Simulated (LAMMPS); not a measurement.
Consider a symmetric tilt boundary about [1-10] in Ni (fcc), boundary plane (332) of one grain on (-3-32) of the other (0 K).

Computed with classical force field (static), pair style eam, the elements' _u3.eam files (universal-3 set of Foiles, Baskes and Daw) (LAMMPS).

Starting crystal:

Ni is modelled in the cubic space group Fm-3m (No. 225), the fcc (Cu type) structure, Pearson symbol cF4. Cell: a = b = c = 3.520 Å, α = β = γ = 90.00°. Ni on 4a has 12 Ni at 2.489 Å (cuboctahedral). (Neighbours: up to the widest gap in distance over summed covalent radii, below 1.35, at either atom.)

Problem. What does the simulation give for the largest excess energy of an atom, the share of sites within 7 Å that bind Cu by over 0.05 eV, the excess volume, the strongest segregation energy of Cu (against a site inside a grain; negative favours the boundary), the disorientation (full cubic symmetry)?

Solution. largest excess energy of an atom: 0.28 eV; share of sites within 7 Å that bind Cu by over 0.05 eV: 13 %; excess volume: 0.27 Å; strongest segregation energy of Cu (against a site inside a grain; negative favours the boundary): -0.13 eV; disorientation (full cubic symmetry): 50.48 °.
